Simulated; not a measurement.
Ga on the Pb site in orthorhombic CsPbBr3 (start: the Pb site; 80-site cell, 1×2×1 shifted sampling). Method: PBE, PAW (plane waves to 420 eV). Total energies of the localised charge states, counted from that of charge +1, and their image corrections (point charge with alignment); the host's valence-band maximum lies at 2.748 eV on the cells' energy zero and its gap is 2.13 eV. Spin–orbit coupling, which would narrow this gap strongly, is left out.

| charge | moment (μB) | E − E(first) (eV) | correction (eV) |
|---|---|---|---|
| +1 | not spin-polarised | 0.000 | -0.033 |
| 0 | 1.0 | 3.631 | 0.000 |
| −1 | not spin-polarised | 6.651 | 0.099 |

Derive the transition levels above the valence-band maximum and say which of them are thermodynamic.

A level is the Fermi energy at which two charges have equal formation energy: ε(q/q′) = [E(q′) + corr(q′) − E(q) − corr(q)] / (q − q′) − E_VBM.
ε(+1/0) = [(3.631 + 0.000) − (0.000 + -0.033)] / 1 − 2.748 = 0.92 eV
ε(0/−1) = [(6.651 + 0.099) − (3.631 + 0.000)] / 1 − 2.748 = 0.37 eV
Charge 0 lies above the lower envelope where its neighbours cross, so the level that counts is ε(+1/−1) = [(6.651 + 0.099) − (0.000 + -0.033)] / 2 − 2.748 = 0.64 eV.
Thermodynamic levels at least 0.1 eV inside the gap: (+1/−1) at 0.64 eV. They hold to tenths of an eV in this cell. Charges with a result: +1, 0, −1. Others weren't obtained, and one of them could lie lower, also by skipping a charge. Flagged in the runs: a host whose relaxation on this sampling wasn't shown to rest, a strain field that reaches the edge of the cell.
